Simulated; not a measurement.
A computed series for YZnCuP2: response to strain

Take YZnCuP2 (space group P3m1, No. 156; a = 3.919 Å, c = 6.453 Å; a cell from a computed database, its experimental status unchecked) as the base. Axes: x lies along a and z along c of the hexagonal cell.

Strains are applied to the cell and any free atomic positions relax; under biaxial strain the out-of-plane vector relaxes too; under stress the whole cell relaxes.

All numbers come from PBEsol, no spin-orbit coupling, earlier PAW set.

Notes on the quantities. energy relative to the base: free energy F; pressure: mean of the normal stresses, compression positive.

| variant | volume per atom | energy relative to the base | pressure | space group |
|---|---|---|---|---|
| base | 17.17 Å³ | 0 meV/atom | 0.0 GPa | P3m1 (No. 156) |
| biaxial strain −3.97 %, plane normal [001], relaxed out of plane | 16.24 Å³ | – | 6.7 GPa | P3m1 (No. 156) |
| isotropic strain +0.24 % | 17.29 Å³ | +0.3 meV/atom | -0.7 GPa | P3m1 (No. 156) |
| uniaxial strain ε_xx = +0.55 % | 17.26 Å³ | +0.3 meV/atom | -0.6 GPa | Cm (No. 8) |
| uniaxial stress, 8 GPa tension along x | 17.66 Å³ | +23 meV/atom | – | Cm (No. 8) |

Stability under load was not tested beyond the relaxation. All final runs are without spin polarisation.
